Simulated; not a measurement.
## Spinel CoV₂O₄

All values below come from PBEsol-D3(BJ) (plane waves, PAW).

Numerical settings: plane-wave cutoff 520 eV, 12×12×12 k mesh, Fermi–Dirac smearing 0.05 eV, spin-polarised (started with parallel moments, ended ferrimagnetic with about −1.2 μB on V and 2.0 μB on Co), scalar-relativistic PAW data made under PBE.

Cell (relaxed at this level):

```xyz
14
Lattice="0.0000 4.0912 4.0912 4.0912 0.0000 4.0912 4.0912 4.0912 0.0000" Properties=species:S:1:pos:R:3 pbc="T T T"
V      3.0684     5.1140     3.0684
V      5.1140     3.0684     3.0684
V      3.0684     3.0684     5.1140
V      5.1140     5.1140     5.1140
Co     0.0000     0.0000     0.0000
Co     2.0456     2.0456     2.0456
O      5.0454     3.1369     5.0454
O      7.0910     5.1825     5.1825
O      5.0454     5.0454     3.1369
O      5.1825     7.0910     5.1825
O      3.1369     3.1369     3.1369
O      7.0910     7.0910     7.0910
O      3.1369     5.0454     5.0454
O      5.1825     5.1825     7.0910
```
Starting moments (μB, in the order of the record's atoms V V V V Co Co O O O O O O O O): 2.0 2.0 2.0 2.0 3.0 3.0 0.0 0.0 0.0 0.0 0.0 0.0 0.0 0.0.

For spinel CoV₂O₄, the volume per atom of the relaxed cell is 9.78 Å³/atom and the lattice parameter a comes out as 8.182 Å.

Note: the magnetic order is the one reached from this single start, and other orders were not compared; the volume lies 8 % below that of the published cell; functionals without U or exact exchange can leave correlated insulators metallic, so the missing gap need not be real.

Computing time: very roughly 90 core-minutes.
